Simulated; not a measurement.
Worked example: self-consistent single point of CuInS₂ (C2, 8 atoms in the cell) in the unnamed code

Level of theory: LDA (PW92), default PAW files made with PBE (plane waves; the unnamed code).

Input as run:

Unnamed-code input:
```yaml
crystal:
  lattice:
    - [-2.746200, 2.746200, 5.537175]
    - [2.746200, -2.746200, 5.537175]
    - [2.746200, 2.746200, -5.537175]
  atoms:
    - { symbol: In, position: [0.504515, 0.504515, 0.000000] }
    - { symbol: In, position: [0.250000, 0.750000, 0.500000] }
    - { symbol: Cu, position: [0.000000, 0.000000, 0.000000] }
    - { symbol: Cu, position: [0.750000, 0.250000, 0.500000] }
    - { symbol: S, position: [0.875000, 0.895000, 0.520000] }
    - { symbol: S, position: [0.105000, 0.625000, 0.980000] }
    - { symbol: S, position: [0.375000, 0.355000, 0.480000] }
    - { symbol: S, position: [0.645000, 0.125000, 0.020000] }
basis:
  ecutwfc: 420.0 eV
kpoints:
  mp_grid:
    grid: [4, 4, 4]
hamiltonian:
  xc: lda
  pseudopotentials:
    kind: paw
scf:
  occupations:
    method: fermi_dirac
    width: 0.01 eV
output:
  forces: true
  eigenvalues: true
  stress: true
```

Output (repeated stretches shortened):

```
WARN dft: RAYON_NUM_THREADS=1 ignored (pool sized by the plan → 1); use --threads N
Pseudopotentials: kind: paw
Pseudopotential: In, paw, valence charge 13
Pseudopotential: Cu, paw, valence charge 19
Pseudopotential: S, paw, valence charge 6
Crystal: 8 atoms, lattice volume = 167.037 Å³
Basis set: ecut = 420 eV, 3275 PW (Γ)
Bands: 53, of which v1, the nominal top of the filled ones, is band 44 counted from 1 (43 counted from 0)
Symmetry: 2 space group operations
Space group: C2 (ITA 5), of the structure as read, at distance tolerance 5.5e-5 Å
k-points: 24 of 64 (time reversal used)
PAW frozen core: In, regenerated for the run's functional, and the local potential with it
PAW frozen core: Cu, regenerated for the run's functional, and the local potential with it
PAW frozen core: S, regenerated for the run's functional, and the local potential with it
Initial density: superposition of atomic densities (neutral atoms: chi_scale 0, normalization atom), corrected by the library's trained network
Initial wavefunctions: pseudopotential atomic-orbital guess
Eigensolver: davidson
Functional: x = slater, c = lda
SCF iter   1: F=—  HF=-27507.868381 eV  |F-HF|=—  |Δ(HF+E_count)|=         —  Δρ=1.21e-2  dr2=1.58e-1  ethr=1.77e-3  ⟨swp⟩=7.0  Hψ=5012  notcnv=0
all-band conjugate gradients solve this SCF's bands
preconditioner: auto → LDOS
SCF iter   2: F=—  HF=-27507.891891 eV  |F-HF|=—  |Δ(HF+E_count)|=   2.35e-2  Δρ=1.48e-2  dr2=2.15e-1  ethr=1.80e-4  ⟨swp⟩=2.9  Hψ=2783  notcnv=0  defer=63
preconditioner: auto → Resta (q_TF=auto, 2.452 Å⁻¹)
SCF iter   3: F=—  HF=-27507.828645 eV  |F-HF|=—  |Δ(HF+E_count)|=   6.32e-2  Δρ=1.70e-3  dr2=2.94e-3  ethr=1.80e-4  ⟨swp⟩=2.0  Hψ=2370  notcnv=0  defer=63
SCF iter   4: F=—  HF=-27507.828184 eV  |F-HF|=—  |Δ(HF+E_count)|=   4.61e-4  Δρ=5.80e-4  dr2=3.99e-4  ethr=3.34e-6  ⟨swp⟩=2.0  Hψ=1850  notcnv=0  defer=63
SCF iter   5: F=—  HF=-27507.828050 eV  |F-HF|=—  |Δ(HF+E_count)|=   1.35e-4  Δρ=8.10e-5  dr2=1.51e-5  ethr=4.53e-7  ⟨swp⟩=2.0  Hψ=1833  notcnv=0  defer=63
SCF iter   6: F=—  HF=-27507.828101 eV  |F-HF|=—  |Δ(HF+E_count)|=   5.16e-5  Δρ=7.81e-5  dr2=6.33e-6  ethr=1.71e-8  ⟨swp⟩=2.0  Hψ=1701  notcnv=0  defer=63
SCF iter   7: F=—  HF=-27507.828103 eV  |F-HF|=—  |Δ(HF+E_count)|=   1.64e-6  Δρ=1.01e-4  dr2=1.11e-5  ethr=7.19e-9  ⟨swp⟩=2.0  Hψ=2241  notcnv=0  defer=63
SCF iter   8: F=—  HF=-27507.828101 eV  |F-HF|=—  |Δ(HF+E_count)|=   2.26e-6  Δρ=8.88e-6  dr2=1.35e-7  ethr=7.19e-9  ⟨swp⟩=2.0  Hψ=2241  notcnv=0  defer=63
SCF iter   9: F=-27507.828101 eV  HF=-27507.828101 eV  |F-HF|=4.66e-9  |Δ(HF+E_count)|=   7.01e-9  Δρ=4.23e-6  dr2=2.92e-8  ethr=1.14e-10  ⟨swp⟩=9.8  Hψ=4545  notcnv=0
SCF 1 converged in 9 iterations: F = -27507.828101 eV  dr2 = 2.92e-8
SCF converged after 9 iterations
Free energy (F): -27507.828101 eV
Harris-Foulkes:  -27507.828101 eV  (|F-HF|=4.66e-9)
Internal energy: -27507.828045 eV  (E = F + TS)
E sigma→0 (E₀):  -27507.828073 eV
Entropy (-TS):   -0.000056 eV (-0.007 meV/atom)
Fermi energy:    7.946124 eV
--- Per-component energies (eV) ---
  E_band       = -1105.316401
  E_kinetic    = 1520.448530
  E_local      = -14692.280467  (includes V_loc(G=0)·N_el)
  E_nonlocal   = 1664.685280
  E_hartree    = 6372.923549
  E_xc         = -987.569465
  E_vxc        = -780.989051  (∫ρ·V_xc dr)
  E_paw        = -13509.774711  (= ΣΔE_a)
  E_vpaw       = -1563.049791  (= ΣTr[D̂ρ^β])
  E_aug_tail   = 0.000450  (compensation charges beyond the density's cutoff)
  E_ewald      = -7878.342394
  E_core_change = 2.081183  (= ΣΔE_core)
  E_smearing   = -0.000056  (= −TS)
  E_closure    = -0.000000  (closes the sum)
  Σ components = -27507.828101   (vs F -27507.828101, Δ=0.00e0)
--- Forces (eV/Å), atoms counted from 1 ---
  atom   1  In     0.00000000     0.00000000    -0.48601097
  atom   2  In     0.00000000     0.00000000     0.10506948
  atom   3  Cu     0.00000000     0.00000000    -0.03438573
  atom   4  Cu     0.00000000     0.00000000     0.02883625
  atom   5  S      0.80708223     0.11015984     0.09957758
  atom   6  S     -0.09626611    -0.56782469     0.09366757
  atom   7  S     -0.80708223    -0.11015984     0.09957758
  atom   8  S      0.09626611     0.56782469     0.09366757
  max |Σ_I F_I| component: 6.73e-7 eV/Å
--- Stress (GPa, compression-positive) ---
       -2.013386       0.499844       0.000000
        0.499844      -2.027507       0.000000
        0.000000       0.000000      -2.395221
  P = ⅓ Tr σ = -2.1454 GPa (-21.454 kbar)
  The stress holds the Pulay correction. Without it, at fixed plane waves, as pw.x and ABINIT print it: P = -2.1859 GPa
--- Band table (eV; the first three rows and the last of 24) ---
  k-point 0: bands = ["-102.8721", "-102.8718", "-60.7291", "-60.7288", "-60.7059", "-60.7056", "-60.7040", "-60.7031", "-7.3846", "-7.3557", "-7.3123", "-6.9890", "-6.9613", "-6.9507", "-6.8613", "-6.8601", "-6.8302", "-6.8120", "-6.3547", [...]
  k-point 1: bands = ["-102.8721", "-102.8718", "-60.7291", "-60.7288", "-60.7059", "-60.7056", "-60.7040", "-60.7031", "-7.3993", "-7.3703", "-7.2984", "-7.0619", "-6.9764", "-6.9671", "-6.8514", "-6.8485", "-6.8293", "-6.8162", "-5.9140", [...]
  k-point 2: bands = ["-102.8721", "-102.8717", "-60.7291", "-60.7288", "-60.7059", "-60.7056", "-60.7040", "-60.7031", "-7.4020", "-7.3989", "-7.2057", "-7.2005", "-6.9785", "-6.9739", "-6.8356", "-6.8318", "-6.8312", "-6.8297", "-5.1442", [...]
  k-point 23: bands = ["-102.8721", "-102.8717", "-60.7291", "-60.7288", "-60.7059", "-60.7056", "-60.7040", "-60.7031", "-7.3982", "-7.3306", "-7.2666", "-7.2029", "-6.9310", "-6.9142", "-6.8757", "-6.8745", "-6.8107", "-6.8087", "-5.4984", [...]
```

The run converged in 9 iterations.

The starting cell has typed, rounded lattice constants, without a prior relaxation at this level. Its lattice was rescaled by up to half a per cent. One atom was moved a little off its site on purpose. Spin polarisation is off. The unnamed code's pressure includes its estimate of the finite-basis (Pulay) stress.
